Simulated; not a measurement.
The parent structure is ZrO$_{2}$ (space group P4_2/nmc, No. 137; a = 3.584 Å, c = 5.179 Å).

The change: hydrostatic tension (pressure −2 GPa).

Levels (PAW, earlier PAW set): PBEsol (420 eV, no SOC); r2SCAN (500 eV, no spin-orbit coupling).

The geometry is relaxed with PBEsol.

| Property | Result |
|---|---|
| PBEsol lowest conduction level above the VBM at special points | Γ 4.00 eV; X 4.41 eV; R 4.52 eV; Z 4.56 eV |
| PBEsol gap character | indirect, k = (0.222, 0.222, 0) in the run's primitive reciprocal basis → Γ |
| PBEsol smallest direct gap | 4.12 eV |

Task: How does going to r2SCAN change the lowest conduction level above the VBM at special points, gap character and smallest direct gap?

Result: The lowest conduction level above the VBM at special points goes from Γ 4.00 eV; X 4.41 eV; R 4.52 eV; Z 4.56 eV to Γ 4.61 eV; X 4.98 eV; R 5.09 eV; Z 5.16 eV; the gap character remains indirect, k = (0.222, 0.222, 0) in the run's primitive reciprocal basis → Γ; the smallest direct gap grows by 0.60 eV, from 4.12 eV to 4.72 eV.

Single points use the geometry relaxed with PBEsol. Their cutoffs differ, which shifts pressures a little. Load acts through the strain it causes; cell and atoms are relaxed under it. No phonon test of stability was made. This is not the structure that ZrO2 has at room temperature and ambient pressure.
